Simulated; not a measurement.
# A computed series for MgTe: response to strain

Consider MgTe in the zinc blende structure (space group F-43m, No. 216; a = 6.509 Å). Axes: x, y, z lie along the cube axes.

Strains are applied to the cell and any free atomic positions relax.

All numbers come from PBE, PAW, 420 eV (spin-orbit coupling left out).

Candidates:
(a) uniaxial strain ε_zz = +1.50 %
(b) uniaxial strain ε_zz = −1.00 %
(c) uniaxial strain ε_zz = +3.00 %

Notes on the quantities. energy relative to the base: free energy F.

Problem. Order them by energy relative to the base, highest first.

Solution. (c) uniaxial strain ε_zz = +3.00 % (+4.3 meV/atom), (a) uniaxial strain ε_zz = +1.50 % (+1.1 meV/atom), (b) uniaxial strain ε_zz = −1.00 % (+0.5 meV/atom)

No phonon test of stability was made.
